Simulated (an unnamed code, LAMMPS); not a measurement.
**Crystalline Si, 1000 atoms, one frame of classical dynamics at 1000 K, cell scaled from the potential's lattice parameter to the PBE one and held**

Cell 27.35 × 27.35 × 27.35 Å, Si1000, 1000 atoms. Prepared with LAMMPS with modified Tersoff potential of Kumagai et al. (Si.tersoff.mod): 30 ps at 1000 K at fixed volume, last frame. 

Level of theory: PBE, support functions at accuracy medium on the grid of 420 eV (PAW; the unnamed code).

Basis: localised support functions (accuracy medium) on a full density matrix. k-points: zone centre alone; occupations: Fermi-Dirac, 0.086 eV; spin polarisation not allowed. Scalar-relativistic, no spin-orbit coupling.

```json
{
  "energy of this one frame (with the electrons' smearing term) over the static perfect crystal, per atom": "0.107 eV/atom",
  "electronic_character_of_the_cell": "no gap resolved at this smearing",
  "coordination (neighbours within 2.750 Å)": "0.4 % 3-fold, 99.6 % 4-fold",
  "Si-Si bonds, mean ± spread": "2.379 ± 0.089 Å",
  "bond angles, mean ± spread": "109.3° ± 5.6°",
  "pressure (static part)": "0.44 GPa",
  "cost_of_the_final_run": "very roughly 60 core-minutes, 12 SCF iterations, 19 GiB"
}
```
